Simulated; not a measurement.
Starting structure for the (310) surface of fcc Ca in its 1x1 cell, outermost plane spacing 0.87 Å in the ideal cut.

```
CELL_PARAMETERS angstrom
      5.53000     0.00000     0.00000
      0.00000     8.74370     0.00000
      0.00000     0.00000    26.50000
ATOMIC_POSITIONS crystal
  Ca 0.50000 0.70000 0.30203
  Ca 0.00000 0.40000 0.33502
  Ca 0.50000 0.10000 0.36802
  Ca 0.00000 0.80000 0.40101
  Ca 0.50000 0.50000 0.43401
  Ca 0.00000 0.20000 0.46700
  Ca 0.50000 0.90000 0.50000
  Ca 0.00000 0.60000 0.53300
  Ca 0.50000 0.30000 0.56599
  Ca 0.00000 0.00000 0.59899
  Ca 0.50000 0.70000 0.63198
  Ca 0.00000 0.40000 0.66498
  Ca 0.50000 0.10000 0.69797
```

Calculation: PBE (plane waves to 420 eV, PAW).

Model: 13-atom slab, 10.5 Å thick at the start (thin: gaps and levels are the slab's own), 7x5x1 mesh, Fermi-Dirac 0.1 eV, dipole correction, all atoms relaxed; held to the start's symmetry, so lower structures may exist; no spin, no spin-orbit, no U.

Question: Which atoms move most when this structure relaxes, how far, and what energy is gained?

Answer: the energy falls by 0.036 eV. Moves over a fifth of the largest (Å, atoms counted from 1):

```
atom    Δx     Δy     Δz
----  ----  -----  -----
Ca1   0.00  -0.09   0.13
Ca13  0.00   0.09  -0.13
Ca2   0.00  -0.05   0.12
Ca12  0.00   0.05  -0.12
Ca3   0.00   0.00   0.06
Ca11  0.00   0.00  -0.06
Ca6   0.00  -0.01   0.04
Ca8   0.00   0.01  -0.04
```

Path of the relaxation:

```json
[
 {"step": "1", "E − E_final (eV)": "0.036", "largest force component (eV/Å)": "0.125"},
 {"step": "2", "E − E_final (eV)": "0.013", "largest force component (eV/Å)": "0.077"},
 {"step": "3", "E − E_final (eV)": "0.000", "largest force component (eV/Å)": "0.016"}
]
```
